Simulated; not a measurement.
**Si on the Zr site + O vacancy (metastable polar orthorhombic ZrO2 host)**

Level of theory: PBE, PAW (plane waves to 420 eV). The supercell holds 96 host sites (2×2×2 repeats of a cell of 12 atoms), with a 2×2×2 shifted k-point sampling for the final energies. Sites at the start: the Zr site; O(2) 2.14 Å away. Energies of charged states are corrected for periodic images (point charge plus alignment at distant sites). Dielectric constants: PBE linear response of the host. These values are not converged in cell size to better than tenths of an eV.  Spin–orbit coupling is left out. Each state is the lowest found from its start.

Formation energies E_f are given with the Fermi level at the valence-band maximum. Chemical conditions: O-rich (Δμ(O) = 0.00 eV, Δμ(Zr) = -10.19 eV, Δμ(Si) = -8.35 eV, bounded by alpha cristobalite; only phases computed here count, gases as isolated molecules at 0 K); Zr-rich (Δμ(O) = -5.09 eV, Δμ(Zr) = 0.00 eV, Δμ(Si) = -1.00 eV, bounded by ZrSi2 (Cmcm); only phases computed here count, gases as isolated molecules at 0 K). Reference phases: O: O2 molecule in a box, Si: silicon, Zr: hcp Zr.

The name describes the start; the neighbours show where the atoms ended.

Charges with a result: +2, +1, 0. Others weren't obtained, and one of them could lie lower, also by skipping a charge.

```
charge         moment (μB)  point group  largest move off a lattice site (Å)  neighbours of the last Si atom of the defect at the end (Å)  image correction with alignment (eV)  E_f, O-rich (eV)  E_f, Zr-rich (eV)
------  ------------------  -----------  -----------------------------------  -----------------------------------------------------------  ------------------------------------  ----------------  -----------------
+2      not spin-polarised           C1                                 0.67                       O 1.69, O 1.73, O 1.77, O 1.78, O 1.90                                 -0.37              2.01              -0.25
+1                     1.0           C1                                 0.71      O 1.65, O 1.68, O 1.68, O 1.69, O 2.85, Zr 3.09, O 3.11                                 -0.23              4.66               2.40
0       not spin-polarised           C1                                 0.63      O 1.66, O 1.70, O 1.70, O 1.72, O 2.73, O 3.08, Zr 3.13                                  0.00              7.88               5.63
```

Point groups are those of the whole cell at tolerances of 0.03 and 0.1 Å ("near" where only the looser one holds); none is given for unsettled states.

Transition levels above the valence-band maximum: ε(+2/+1) = 2.65 eV; ε(+1/0) = 3.23 eV. On the lower envelope of the bound states, inside the gap: (+2/+1) at 2.65 eV; (+1/0) at 3.23 eV.

Flagged in the runs: a host whose relaxation on this sampling wasn't shown to rest, a strain field that reaches the edge of the cell.

All states together cost about 2.1 core-hours (a rough figure).
